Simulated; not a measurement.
Where the default PAW files enter, the runs use the earlier of the program's two default sets.

Crystal: BN (P6_3/mmc, 4 atoms a cell, 9.0 Å³ an atom), layered, with boron above boron and nitrogen above ring centres, not the usual h-BN stacking of boron above nitrogen; both levels run on this one cell.

Complex bands along the normal of (001) by the program (plane waves, PAW, no spin-orbit coupling). r2SCAN gives a gap of 4.20 eV and a slowest mid-gap decay of 0.423 1/Å.

**Question.** What does PBE give on the same cell, and what does that do to the current through 2 nm?

**Answer.** Gap 3.63 eV, κ = 0.422 1/Å. The mid-gap transmission through 2 nm changes by exp(2 × 20 × (0.423 − 0.422)) = a factor of 1.0 against r2SCAN.

The program is a first-principles code.
